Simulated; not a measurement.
Consider the following.

End structure of the (113) surface of germanium (in the relaxation 1 B–Ge bonds formed), 1 pair of surface atoms bonded, B on one of 4 atoms under the surface, H on every dangling bond (bottom of the slab: built like the top, H on every dangling bond, free):

```xyz
36
Lattice="8.1459 0.0000 0.0000 2.0365 6.7542 0.0000 0.0000 0.0000 30.0000" Properties=species:S:1:pos:R:3 pbc="T T T"
Ge     0.7554     0.0989     9.7179
Ge     3.2895     0.0659     9.6972
Ge     3.9849     2.4260    10.0147
Ge     8.2357     2.4675    10.0370
Ge     2.0570     3.1935    11.3628
Ge     6.0957     3.0143    11.2204
Ge     6.0503     5.4982    11.6818
Ge     2.0847     5.6232    11.7600
Ge     4.0984     6.1349    13.1040
Ge     8.1176     6.1629    13.0025
Ge     6.1027     1.8842    13.4259
Ge     2.0389     1.8624    13.4742
Ge     4.0729     2.4561    14.7829
Ge     8.1459     2.4561    14.7829
Ge     8.1459     4.9121    15.2171
Ge     4.0729     4.9121    15.2171
Ge     6.1207     5.4937    16.5694
Ge     2.0234     5.5376    16.5222
Ge     7.9217     1.3067    16.9291
Ge     4.3288     1.2521    17.0565
B      6.1917     1.8136    18.1250
Ge     1.9988     1.6963    18.1072
Ge     1.9447     4.1137    18.5617
Ge     6.0939     3.9695    18.5620
Ge     8.0955     4.9560    19.7832
Ge     3.9866     4.8045    19.8048
Ge     1.1444     0.4292    20.0675
Ge     6.7049     0.6334    19.8279
H      2.2490     6.2385     8.3963
H      5.8191     6.2297     8.3449
H      3.9610     3.1697     8.6441
H      8.2555     3.2125     8.6676
H      8.1644     4.3992    21.2394
H      3.9557     4.1228    21.2088
H      1.6115     0.9951    21.4429
H      6.2533     1.2002    21.2089
```

Slab: 36 atoms, 13.8 Å thick at the start with caps and adatoms (thin: gaps and levels are the slab's own); k 4x4x1, smearing 0.025 eV, dipole-corrected; 4 atoms held, the rest relaxed; no symmetry held; spin-polarised, no spin-orbit, no U. The slab shows no gap over 0.04 eV on its mesh. The starting moment vanished. It is one candidate, not shown to be the stable structure of the face.

Task: What is the computed work function of the top face (PBE)?

Result: 5.19 eV
